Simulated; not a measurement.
Effect of tensor shear ε_xy = +0.33 % on KZnF3

The reference is KZnF₃ in the cubic perovskite structure (space group Pm-3m, No. 221; a = 4.1275 Å). Axes: x, y, z lie along the cube axes.

Now apply this change: a pure shear with ε_xy = ε_yx = 0.0033, atoms relaxed at fixed cell.

The values are results of an electronic-structure code, PBE, PAW, cutoff 420 eV, scalar-relativistic without spin-orbit coupling, not measurements. k-mesh 8×8×8 (Γ-centred); smearing 0.05 eV (Fermi–Dirac).

| quantity | base | changed | shift |
|---|---|---|---|
| volume per atom | 14.06 Å³ | 14.06 Å³ | 0.00 Å³ |
| shortest interatomic distance | 2.064 Å | 2.064 Å | 0.000 Å |
| energy relative to the base (free energy F) | 0 meV/atom | +0.1 meV/atom | +0.1 meV/atom |
| pressure (mean of the normal stresses, compression positive) | 0.01 GPa | 0.01 GPa | 0.00 GPa |
| band gap | 3.71 eV | 3.71 eV | 0.00 eV |
| gap character | – | indirect, T → Γ | – |
| smallest direct gap | 5.22 eV | 5.21 eV | -0.01 eV |
| electron mass | 0.44 mₑ (at Γ) | 0.44 mₑ (at Γ) | – |
| stress (xx, yy, zz, yz, xz, xy; compression positive) | – | (0.01, 0.01, 0.01, 0.00, 0.00, -0.21) GPa | – |

Final structure:

```yaml
crystal:
  lattice:
    - [4.12746, 0.01362, 0.00000]
    - [0.01362, 4.12746, 0.00000]
    - [0.00000, 0.00000, 4.12746]
  atoms:
    - { symbol: K, position: [0.00000, 0.00000, 0.00000] }
    - { symbol: Zn, position: [0.50000, 0.50000, 0.50000] }
    - { symbol: F, position: [0.50000, 0.00000, 0.50000] }
    - { symbol: F, position: [0.00000, 0.50000, 0.50000] }
    - { symbol: F, position: [0.50000, 0.50000, 0.00000] }
```

The cells carry an imposed strain or load. Masses are band curvatures over ±0.01 Å⁻¹ around the edge. Whether these cells are dynamically stable was not tested. Many cubic perovskites are stable only at high temperature; tilts and polar distortions were not tested. Labels are those of the standard path for the cell's own space group.
